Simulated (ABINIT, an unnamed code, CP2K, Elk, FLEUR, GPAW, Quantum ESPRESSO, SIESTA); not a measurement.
**HgS (F-43m, 2 atoms in the cell) computed with different codes at matched settings**

Self-consistent single point, at a second geometry (lattice scaled by 0.98). First geometry:

```yaml
crystal:
  lattice:
    - [0.00000, 2.92363, 2.92363]
    - [2.92363, 0.00000, 2.92363]
    - [2.92363, 2.92363, 0.00000]
  atoms:
    - { symbol: Hg, position: [0.00000, 0.00000, 0.00000] }
    - { symbol: S, position: [0.25000, 0.25000, 0.25000] }
```

Shared settings, as the unnamed code writes them: kpoints.mp_grid.grid = 13 13 13; scf.occupations.method = fermi_dirac; scf.occupations.width = 0.05 eV. Potentials and cutoffs stand in the table.

```tsv
code	model	ΔF from the first geometry (meV/atom)	pressure (GPa)	cutoff
unnamed code	PBE, PAW files	61.9	9.31	default
CP2K	PBE, GPW, DZVP-MOLOPT-SR-GTH basis, GTH-PBE potentials (GTH_POTENTIALS)	69.9	10.26	grid 500 Ry
ABINIT	PBE, norm-conserving pseudopotentials (PseudoDojo nc-sr-05 PBE standard)	61.1	9.25	33 Ha
GPAW	PBE, GPAW PAW datasets PBE (gpaw-data 1.0.1)	68.1	10.07	600 eV
Quantum ESPRESSO	PBE, GBRV 1.5 ultrasoft (PBE) pseudopotentials	64.7	9.70	40 Ry
SIESTA	GGA PBE, numerical atomic orbitals TZP, PseudoDojo PBE standard norm-conserving potentials (rewritten from UPF to PSML)	54.7	8.89	grid 350 Ry
Elk	PBE, all-electron FP-LAPW, Elk's shipped species files, APW+lo basis with extra local orbitals	70.7	–	rgkmax 7.5
FLEUR	PBE, all-electron FLAPW (FLEUR), scalar-relativistic valence	62.6	–	Kmax 4.5 1/bohr
```

A dash marks a value that a program does not give, or that is left out as unsure.

No clean gap comes from the unnamed code, CP2K, ABINIT, GPAW, Quantum ESPRESSO, SIESTA and Elk: levels at the Fermi energy touch, overlap or are partly filled at this smearing.

On the unnamed code's run: spin-orbit coupling is off.

The spread over the programs that give each value: ΔF from the first geometry within 16.0 meV/atom; pressure within 1.37 GPa.

CP2K and SIESTA use small atom-centred bases, whose incompleteness enters pressures, forces and empty levels differently from a plane-wave cutoff. Elk and FLEUR treat all electrons, but the usual bases taken here (sphere radii, linearisation, local orbitals, empty states) were not tested for convergence, so the values are no reference for the others. The unnamed code's pressure is given at a fixed set of plane waves, as the other plane-wave codes print theirs; with its correction for the finite basis it is 9.35 GPa.

The starting cell comes from a database of computed structures (which also holds hypothetical and non-ambient phases and stackings), without a prior relaxation at this level. Its lattice was rescaled by a random factor within 2.5 % of one. For this run, on top of that: lattice scaled by 0.98.

Keys are those of the unnamed code.
